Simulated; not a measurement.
Base system: BaS in the rock salt structure (space group Fm-3m, No. 225; a = 6.429 Å). Axes: x, y, z lie along the cube axes.

Level of theory: PBE, no SOC.

Before the change:

| Item | Value |
|---|---|
| Valley order | X along ⟨100⟩ 2.23 eV; Γ 3.59 eV |

It is then changed as follows: uniaxial strain ε_zz = +2.50 %, all other strain components held at zero; the atoms relax in the strained cell.

Q: What happens to the energy relative to the base, stress and valley order?

A: The energy rises by 5.2 meV/atom; the stress (xx, yy, zz, yz, xz, xy; compression positive) is (-0.43, -0.43, -1.91, 0.00, 0.00, 0.00) GPa; the valley order (the lowest conduction-band minima on the path, energy above the VBM, named in the base's zone) changes from X along ⟨100⟩ 2.23 eV; Γ 3.59 eV to X along [100] 2.24 eV; X along [001] 2.26 eV; Γ 3.43 eV.

The levels and masses belong to the bands next to the band gap. Stability against distortions was not tested.
